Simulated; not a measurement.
A structure of (CdO)7/(HfC)7 rock salt (110) superlattice on CdO off equilibrium:

```yaml
crystal:
  lattice:
    - [3.37113, 0.00000, 0.00000]
    - [0.00000, 4.76818, 0.00000]
    - [0.00000, 0.00000, 23.05241]
  atoms:
    - { symbol: Cd, position: [0.00000, 0.00000, 0.00000] }
    - { symbol: O, position: [0.00000, 0.50000, 0.00000] }
    - { symbol: Cd, position: [0.50000, 0.50000, 0.07312] }
    - { symbol: O, position: [0.50000, 0.00000, 0.07312] }
    - { symbol: Cd, position: [0.00000, 0.00000, 0.14624] }
    - { symbol: O, position: [0.00000, 0.50000, 0.14624] }
    - { symbol: Cd, position: [0.50000, 0.50000, 0.21936] }
    - { symbol: O, position: [0.50000, 0.00000, 0.21936] }
    - { symbol: Cd, position: [0.00000, 0.00000, 0.29248] }
    - { symbol: O, position: [0.00000, 0.50000, 0.29248] }
    - { symbol: Cd, position: [0.50000, 0.50000, 0.36559] }
    - { symbol: O, position: [0.50000, 0.00000, 0.36559] }
    - { symbol: Cd, position: [0.00000, 0.00000, 0.43871] }
    - { symbol: O, position: [0.00000, 0.50000, 0.43871] }
    - { symbol: Hf, position: [0.50000, 0.50000, 0.51014] }
    - { symbol: C, position: [0.50000, 0.00000, 0.51014] }
    - { symbol: Hf, position: [0.00000, 0.00000, 0.57988] }
    - { symbol: C, position: [0.00000, 0.50000, 0.57988] }
    - { symbol: Hf, position: [0.50000, 0.50000, 0.64962] }
    - { symbol: C, position: [0.50000, 0.00000, 0.64962] }
    - { symbol: Hf, position: [0.00000, 0.00000, 0.71936] }
    - { symbol: C, position: [0.00000, 0.50000, 0.71936] }
    - { symbol: Hf, position: [0.50000, 0.50000, 0.78909] }
    - { symbol: C, position: [0.50000, 0.00000, 0.78909] }
    - { symbol: Hf, position: [0.00000, 0.00000, 0.85883] }
    - { symbol: C, position: [0.00000, 0.50000, 0.85883] }
    - { symbol: Hf, position: [0.50000, 0.50000, 0.92857] }
    - { symbol: C, position: [0.50000, 0.00000, 0.92857] }
```

Method: PBE (plane waves to 420 eV, PAW). Scalar-relativistic, without spin–orbit coupling. Its k-point mesh 11×8×2, Fermi–Dirac width 0.05 eV.

Q: What forces act on the atoms (eV/Å, in the order given), and what is the pressure?

A: 
| atom | Fx | Fy | Fz |
|---|---|---|---|
| Cd1 | 0.000 | 0.000 | 0.050 |
| O2 | 0.000 | 0.000 | -1.137 |
| Cd3 | 0.000 | 0.000 | 0.743 |
| O4 | 0.000 | 0.000 | 0.107 |
| Cd5 | 0.000 | 0.000 | 0.120 |
| O6 | 0.000 | 0.000 | -0.223 |
| Cd7 | 0.000 | 0.000 | 0.000 |
| O8 | 0.000 | 0.000 | 0.000 |
| Cd9 | 0.000 | 0.000 | -0.120 |
| O10 | 0.000 | 0.000 | 0.223 |
| Cd11 | 0.000 | 0.000 | -0.743 |
| O12 | 0.000 | 0.000 | -0.107 |
| Cd13 | 0.000 | 0.000 | -0.050 |
| O14 | 0.000 | 0.000 | 1.137 |
| Hf15 | 0.000 | 0.000 | -0.384 |
| C16 | 0.000 | 0.000 | 0.869 |
| Hf17 | 0.000 | 0.000 | -0.665 |
| C18 | 0.000 | 0.000 | -0.964 |
| Hf19 | 0.000 | 0.000 | 0.330 |
| C20 | 0.000 | 0.000 | 0.007 |
| Hf21 | 0.000 | 0.000 | 0.000 |
| C22 | 0.000 | 0.000 | 0.000 |
| Hf23 | 0.000 | 0.000 | -0.330 |
| C24 | 0.000 | 0.000 | -0.007 |
| Hf25 | 0.000 | 0.000 | 0.665 |
| C26 | 0.000 | 0.000 | 0.964 |
| Hf27 | 0.000 | 0.000 | 0.384 |
| C28 | 0.000 | 0.000 | -0.869 |

Pressure: -2.57 GPa.
